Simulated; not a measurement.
Consider a (110) superlattice of 7 layers of ZnS and 7 of ZnSe (both in the zinc blende type), in-plane lattice that of ZnSe; the cell holds Zn14S7Se7. Offsets are the edge of ZnSe less that of ZnS.

Methods: PBE (plane waves to 420 eV, PAW); HSE06 (plane waves to 420 eV, PAW). Geometries and values that name no level are of the first. No spin–orbit coupling; PBE gaps are too small against experiment. Its k-point mesh 6×4×1, Fermi–Dirac width 0.01 eV. HSE06 ran on meshes of its own (5×4×5); its edges and gaps are taken over the mesh and over extra points off it, mostly where PBE has its edges.

Q: Predict its period, gap and band alignment.

A: The period is 27.25 Å and the in-plane lattice vector comes out as 4.054 Å. The strain of bulk ZnS held on this lattice, in plane and along the normal is +5.32 %, then -3.03 % and the PBE gap of the superlattice over the mesh and listed points off it is 1.16 eV. The valence offset, ZnSe less ZnS (PBE) comes out as +0.29 eV. The conduction offset, ZnSe less ZnS (PBE) is +0.06 eV. The valence offset, ZnSe less ZnS (HSE06 edges on the PBE line-up) comes out as +0.35 eV and the conduction offset, ZnSe less ZnS (HSE06 edges on the PBE line-up) is +0.08 eV. The alignment (HSE06 edges on the PBE line-up) is type II (staggered).
